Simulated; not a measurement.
**Response to strain in Cu**

The reference is Cu in the fcc (Cu type) structure (space group Fm-3m, No. 225; relaxed with 0.1 eV smearing).

```
CELL_PARAMETERS angstrom
      0.00000     1.78838     1.78838
      1.78838     0.00000     1.78838
      1.78838     1.78838     0.00000
ATOMIC_POSITIONS crystal
  Cu 0.00000 0.00000 0.00000
```

Cartesian axes are those of the cell as printed.

Strains are applied to the cell and any free atomic positions relax.

The values are results of r2SCAN (PAW, no SOC), not measurements.

Candidates:
(a) uniaxial strain ε_zz = −1.00 %
(b) uniaxial strain ε_zz = −1.50 %
(c) uniaxial strain ε_zz = −2.50 %
(d) uniaxial strain ε_zz = −3.00 %

Notes on the quantities. energy relative to the base: free energy F.

Task: Order them by energy relative to the base, lowest first.

Result: (a) uniaxial strain ε_zz = −1.00 % (+0.7 meV/atom), (b) uniaxial strain ε_zz = −1.50 % (+1.7 meV/atom), (c) uniaxial strain ε_zz = −2.50 % (+4.7 meV/atom), (d) uniaxial strain ε_zz = −3.00 % (+6.8 meV/atom)

Whether these cells are dynamically stable was not tested. All final runs are without spin polarisation.
